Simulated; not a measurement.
## Do energy and pressure agree? Two volumes of TiC (I4mm, 2 atoms in the cell)

```
TiC
1.0
    0.00000     2.15850     2.15850
    2.15850     0.00000     2.15850
    2.15850     2.15850     0.00000
Ti C
1 1
Cartesian
  0.00000   0.00000   0.05000
  2.15850   2.15850   2.15850
```

Computed with PBE (plane waves, PAW).

Settings: basis.ecutwfc = 1010 eV; kpoints.mp_grid.grid = 13 13 13; hamiltonian.xc = pbe; hamiltonian.pseudopotentials = {kind: paw} (the program's default PAW files); scf.occupations.method = fermi_dirac; scf.occupations.width = 0.1 eV. This cutoff ends a ladder whose last two steps agree within 1 meV/atom.

The second cell is the first with its lattice scaled by 0.98, at the same fractional positions.

The starting cell has typed, rounded lattice constants, without a prior relaxation at this level. Its lattice was rescaled by up to half a per cent. One atom was moved a little off its site on purpose. Spin polarisation is off. The program's pressure includes its estimate of the finite-basis (Pulay) stress.

| cell | volume (Å³/atom) | pressure (GPa) | F less the first cell's (meV/atom) |
|---|---|---|---|
| first | 10.0568 | 3.10 | 0.00 |
| second | 9.4654 | 21.03 | ? |

### Question
Estimate the energy of the second cell from the pressures, and the bulk modulus between the two volumes.

### Answer
With P = −dF/dV, the trapezoid gives ΔF ≈ −(P₁ + P₂)/2 · ΔV = −(12.065 GPa) · (-0.5914 Å³) = 44.53 meV/atom (1 eV/Å³ = 160.22 GPa). The modulus at fixed fractional positions is B = −ΔP/Δln V = 296 GPa, a mean over the interval; zero pressure lies outside it, so this is not the modulus at equilibrium. P(V) is curved, so the trapezoid lies high by about |ΔV|³·B·(1 + B′)/(12·V̄²) = 1.67 meV/atom for an assumed B′ = 4, which leaves 42.86 meV/atom. The runs gave 42.92 meV/atom, a miss of 0.06 meV/atom. Cases were kept where this miss is small, so the page shows the method and is no test of it.

Left out of this page: 15 runs of the series outside the window shown, repeating another row's setting, or not comparable.

Keys are those of the program.
